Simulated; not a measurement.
**A computed series for Mo: alloy series**

The reference is Mo in the bcc (W type) structure (space group Im-3m, No. 229; a = 3.130 Å).

The other end (x = 1) is Cr in the bcc (W type) structure (space group Im-3m, No. 229; non-magnetic): 11.14 Å³/atom, gap zero.

Cr replaces a fraction x of Mo; each row is one arrangement (x, atoms in the cell, starting space group or random), fully relaxed.

Levels (PAW): PBEsol (420 eV, scalar-relativistic without spin-orbit coupling); r2SCAN (500 eV, no spin-orbit coupling).

Pressures by level, all at the geometries relaxed with PBEsol:

```
case                            PBEsol   r2SCAN
-----------------------------  -------  -------
base                           0.0 GPa  5.7 GPa
x(Cr) = 0.25, 4 atoms, R-3m    0.0 GPa  5.4 GPa
x(Cr) = 0.333, 3 atoms, P-3m1  0.0 GPa  5.4 GPa
x(Cr) = 0.5, 4 atoms, Fd-3m    0.0 GPa      [?]
x(Cr) = 0.75, 4 atoms, Immm    0.0 GPa      [?]
```

**Question.** Some entries are withheld; estimate them.

**Answer.** 
- x(Cr) = 0.5, 4 atoms, Fd-3m, r2SCAN: 5.0 GPa
- x(Cr) = 0.75, 4 atoms, Immm, r2SCAN: 4.9 GPa

Single points use the geometry relaxed with PBEsol. Their cutoffs differ, which shifts pressures a little. Each cell is one ordered arrangement of few atoms, which overstates ordering effects compared with a random alloy. Whether these cells are dynamically stable was not tested. Seeded moments were not kept for x(Cr) = 0.25, 4 atoms, R-3m, Mo → Cr, x(Cr) = 0.333, 3 atoms, P-3m1 and x(Cr) = 0.5, 4 atoms, Fd-3m and more. The final runs are not spin-polarised. Real Cr is antiferromagnetic at low temperature and ambient pressure, an order that this cell doesn't hold.
